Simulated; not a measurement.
By PBEsol, the system below comes out a metal.

Here is the system:

```
TiC
1.0
    3.06279     0.00000     0.00000
    0.00000     3.06279     0.00000
    1.53140    -1.53140     2.16572
Ti C
1 1
Direct
  0.00000   0.00000   0.00000
  0.50000   0.50000   0.00000
```

Space group of this cell: Fm-3m, rock salt. The cell is taken as given; by PBEsol its mean pressure is -6.7 GPa.

These are PBEsol (plane waves, PAW) values and carry that method's errors.

Varied: the period of the mesh across the current. Costs are rough processor-time ratios of whole runs on one shared host; the tightest setting serves as the reference and is not exact either. The current runs along the normal of (001).

| setting | rough cost against the tightest | ballistic conductance per area (both spins) (× 10¹⁵ S/m²) |
|---|---|---|
| 10×10 | about 1/10 | 0.32 |
| 22×22 | about 1/6 | 0.29 |
| 36×36 | about 1/3 | 0.30 |
| 66×66 | 1 | 0.30 |

Which is the loosest setting from which on the ballistic conductance per area (both spins) stays within 0.0091 × 10¹⁵ S/m² of the tightest one?

36×36; its cost against the tightest setting's is about 1/3. The loosest setting misses by 0.015 × 10¹⁵ S/m².
